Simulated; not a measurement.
We look at the energy change from cell B to cell A (2 N taken out, 2 O put in, in a slab cell with four Si atoms a layer). Reaction: cell B + O2 (gas) → cell A + N2 (gas). A negative value means that the right-hand side lies lower.

Cell A: a slab of composition Si24O2 built on Si (diamond, Fd-3m) (100), 26 atoms, square cell of 7.67 Å (58.8 Å²), symmetry Pm, 8.5 Å thick under 18 Å of vacuum, in-plane vectors held at the crystal's; planes from bottom to top: Si2 × 2 | Si4 × 4 | Si2 × 2 | O2, its two faces unlike (dipole correction applied); foreign atoms: two O bound to the same Si at 1.68 Å and still bound to each other (a peroxo group: the O2 is adsorbed but not dissociated, and dissociated oxygen would lie far lower); spin state with PBE: run without spin, k-point mesh 4×4×1.
```xyz
26
Lattice="7.6671 0.0000 0.0000 0.0000 7.6671 0.0000 0.0000 0.0000 26.0395" Properties=species:S:1:pos:R:3 pbc="T T T"
Si     0.0000     0.7500    15.1119
Si     0.0000     2.9602    14.4076
Si     1.8198     0.1908    13.7019
Si     2.0358     3.8256    13.7040
Si     1.9714     2.0118    12.1211
Si     1.9097     5.8404    12.5289
Si     7.6671     2.0107    10.7963
Si     7.6671     5.7458    11.1798
Si     7.6671     4.0368     9.5599
Si     7.6671     7.6206     9.6365
Si     1.9055     4.3719     8.1476
Si     1.9012     6.5845     8.7817
Si     3.8335     0.9397    14.5390
Si     3.8335     3.2253    15.1927
Si     5.8473     0.1908    13.7019
Si     5.6313     3.8256    13.7040
Si     5.6957     2.0118    12.1211
Si     5.7574     5.8404    12.5289
Si     3.8335     2.0397    10.6758
Si     3.8335     5.8047    11.1795
Si     3.8335     4.0958     9.5304
Si     3.8335     7.6288     9.5624
Si     5.7616     4.3719     8.1476
Si     5.7659     6.5845     8.7817
O      3.0388     3.5819    16.6340
O      4.6283     3.5819    16.6340
```

Cell B: a slab of composition Si24N2 built on Si (diamond, Fd-3m) (100), 26 atoms, square cell of 7.67 Å (58.8 Å²), symmetry Pm, 9.4 Å thick under 18 Å of vacuum, in-plane vectors held at the crystal's; planes from bottom to top: Si2 × 2 | Si4 | Si2 × 4 | Si4 | Si2 × 2 | N × 2, its two faces unlike (dipole correction applied); foreign atoms: N2 with no bond to the solid, its nearest contact N···Si 2.92 Å; spin state with PBE: run without spin, k-point mesh 4×4×1.
```xyz
26
Lattice="7.6671 0.0000 0.0000 0.0000 7.6671 0.0000 0.0000 0.0000 27.3375" Properties=species:S:1:pos:R:3 pbc="T T T"
Si     0.0000     0.8579    14.4621
Si     0.0000     3.0729    15.1699
Si     2.0499     0.0139    13.7156
Si     1.8055     3.5481    13.6982
Si     1.9210     1.7782    12.0809
Si     1.9226     5.6178    12.5880
Si     7.6671     1.7690    10.7196
Si     7.6671     5.7275    11.2354
Si     7.6671     3.8677     9.6628
Si     7.6671     7.3885     9.5455
Si     1.9143     4.8696     8.7935
Si     1.9182     7.0690     8.1514
Si     3.8335     0.4683    15.2313
Si     3.8335     2.6853    14.4864
Si     5.6171     0.0139    13.7156
Si     5.8616     3.5481    13.6982
Si     5.7460     1.7782    12.0809
Si     5.7445     5.6178    12.5880
Si     3.8335     1.7371    10.7022
Si     3.8335     5.6521    11.2145
Si     3.8335     3.8229     9.6016
Si     3.8335     7.3535     9.5481
Si     5.7528     4.8696     8.7935
Si     5.7489     7.0690     8.1514
N      3.8335     4.2798    16.9297
N      3.8335     5.1963    17.5435
```

Reference: an isolated N2 molecule (singlet) in a box of 11 × 11 × 13 Å.

Reference: an isolated O2 molecule (triplet) in a box of 11 × 11 × 13 Å.

Plane-wave PAW calculations with the program, its default PAW set, cutoff 420 eV, 500 eV for r2SCAN. The structures are at rest with PBE+D3(BJ), within the held lattices; other levels are single points on them. HSE06 runs on coarser k-point meshes, mended by the PBE difference between the two meshes. Neutral cells; Fermi-Dirac smearing of at most 0.05 eV in the solids, energies taken to zero width. The lattices are those relaxed with PBE+D3(BJ) or held as stated, so at other levels the solids can be strained, which adds to the spread. Larger cells are relaxed from a start prepared with the learned potential CHGNet till forces fall under 0.03 eV/Å, which some starts already meet. A dispersion term (D3(BJ), or D4 for r2SCAN) was computed beside these levels and is taken off wherever the name lacks it. Static lattices, no vibrational contributions. No structure search was made; lower ones may exist. Values are for these cell sizes. Cell A has symmetry Pm and got no random move, so less symmetric positions, which may lie lower, weren't tried. Cell B has symmetry Pm and got no random move, so less symmetric positions, which may lie lower, weren't tried.

**Question.** Estimate the value that HSE06 returns for this input.

**Answer.** -1.47 eV, for cell B + O2 (gas) → cell A + N2 (gas).

**Question.** List the value at the remaining levels and say how far they part.

**Answer.** 
```tsv
Method	value (eV)	less HSE06
PBE	-1.65	-0.18
PBE+D3(BJ)	-1.58	-0.11
r2SCAN	-1.66	-0.19
r2SCAN+D4	-1.63	-0.16
```

The levels span 0.19 eV, from r2SCAN (-1.66) to HSE06 (-1.47).
